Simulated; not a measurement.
zinc blende InAs, (001) cell, on its own PBE lattice.

```
CELL_PARAMETERS angstrom
      4.37775     0.00000     0.00000
      0.00000     4.37775     0.00000
      0.00000     0.00000     6.17891
ATOMIC_POSITIONS crystal
  In 0.00000 0.00000 0.00000
  As 0.50000 0.00000 0.25000
  In 0.50000 0.50000 0.50000
  As 0.00000 0.50000 0.75000
```

Methods: PBE (plane waves to 420 eV, PAW); r2SCAN (plane waves to 500 eV, PAW); PBE with spin-orbit coupling (plane waves to 420 eV, PAW); HSE06 (plane waves to 420 eV, PAW); HSE06 with spin-orbit coupling (plane waves to 420 eV, PAW). Geometries and values that name no level are of the first. Values not marked SOC have no spin–orbit coupling; PBE gaps are too small against experiment. Its k-point mesh 7×7×5, Fermi–Dirac width 0.01 eV. HSE06 ran on meshes of its own (5×5×3, 4×4×3); its edges and gaps are taken over the mesh and over extra points off it, mostly where PBE has its edges.

All levels ran on one geometry.

| level | mesh | gap (eV) | valence edge over the mean potential (eV) | conduction edge (eV) |
|---|---|---|---|---|
| PBE | 7×7×5 | under 0.05 | – | – |
| r2SCAN | 7×7×5 | under 0.05 | – | – |
| HSE06 | 5×5×3 | (withheld) | (withheld) | (withheld) |
| PBE+SOC | 7×7×5 | under 0.05 | – | – |
| HSE06+SOC | 4×4×3 | (withheld) | – | – |

Problem. Some entries are withheld; supply them.

Solution. 
- HSE06, gap (eV): 0.12
- HSE06, valence edge over the mean potential (eV): 1.35
- HSE06, conduction edge (eV): 1.47
- HSE06+SOC, gap (eV): under 0.05
